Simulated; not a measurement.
The parent structure is CsPbF3 in the cubic perovskite structure (space group Pm-3m, No. 221; a = 4.814 Å).

Levels (PAW): PBEsol (420 eV, no spin-orbit coupling); HSE06 (420 eV, no spin-orbit coupling).

Its gap is 2.62 eV with PBEsol and 3.75 eV with HSE06.

One thing is altered: a hydrostatic pressure of 3 GPa.

With PBEsol the gap becomes 2.34 eV.

### Question
If the HSE06 correction stayed the same, what would the HSE06 gap be, and what does the HSE06 run give?

### Answer
A rigid correction of +1.13 eV gives 3.47 eV. The HSE06 run gives 3.43 eV, so the correction itself changes by -0.04 eV.

Single points use the geometry relaxed with PBEsol. HSE06 gaps are upper bounds (no full band path). With Pb present, leaving out spin-orbit coupling can change the band edges. Load acts through the strain it causes; cell and atoms are relaxed under it. Whether these cells are dynamically stable was not tested. Many cubic perovskites are stable only at high temperature; tilts and polar distortions were not tested.
